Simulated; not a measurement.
zinc-blende ZnS: the defect H interstitial started on S

These are PBE, PAW (plane waves to 420 eV) values and carry that method's errors. A supercell of 64 sites (2×2×2 repeats of a cell of 8 atoms) was used; the energies come from a 2×2×2 shifted sampling of its zone. Site at the start: bound to S, open side. Finite-size correction: monopole term and site-potential alignment. Dielectric constants: PBE linear response of the host. Host gap at this level: 2.01 eV. These values are not converged in cell size to better than tenths of an eV. PBE underestimates the host's gap, which shifts levels and can delocalise carriers. Spin–orbit coupling is left out. Each state is the lowest found from its start.

Formation energies E_f are given with the Fermi level at the valence-band maximum. Chemical conditions: S-rich (Δμ(H) = -0.15 eV, bounded by H2S molecule; only phases computed here count, gases as isolated molecules at 0 K). Reference phases: H: H2 molecule in a box.

The name describes the start; the neighbours show where the atoms ended.

Charges with a result: +1, 0, −1. Others weren't obtained, and one of them could lie lower, also by skipping a charge.

```json
[
 {"charge": "+1", "moment (μB)": "not spin-polarised", "largest move off a lattice site (Å)": "0.54", "neighbours of the last H atom of the defect at the end (Å)": "S 1.36, Zn 2.55, Zn 2.56, Zn 2.56, S 2.69, S 2.70, S 2.71", "image correction with alignment (eV)": "0.18", "E_f, S-rich (eV)": "0.43"},
 {"charge": "0*", "moment (μB)": "1.0", "largest move off a lattice site (Å)": "0.35", "neighbours of the last H atom of the defect at the end (Å)": "S 1.49, Zn 2.58, Zn 2.58, Zn 2.58, S 2.61, S 2.61, S 2.62", "image correction with alignment (eV)": "–", "E_f, S-rich (eV)": "–"},
 {"charge": "−1*", "moment (μB)": "not spin-polarised", "largest move off a lattice site (Å)": "0.60", "neighbours of the last H atom of the defect at the end (Å)": "S 1.57, S 2.52, S 2.52, S 2.52, Zn 2.68, Zn 2.68, Zn 2.68", "image correction with alignment (eV)": "–", "E_f, S-rich (eV)": "–"}
]
```

* At this level the carrier isn't localised at the defect: at charge 0 electrons occupy the conduction band; at charge −1 electrons occupy the conduction band. Such a state is shallow or no state of the defect, and this cell gives it no level.

Not the lowest form: the same atoms on another site or from another start ended lower, by 0.14 eV at charge +1.

Flagged in the runs: a doubtful potential alignment, a strain field that reaches the edge of the cell.
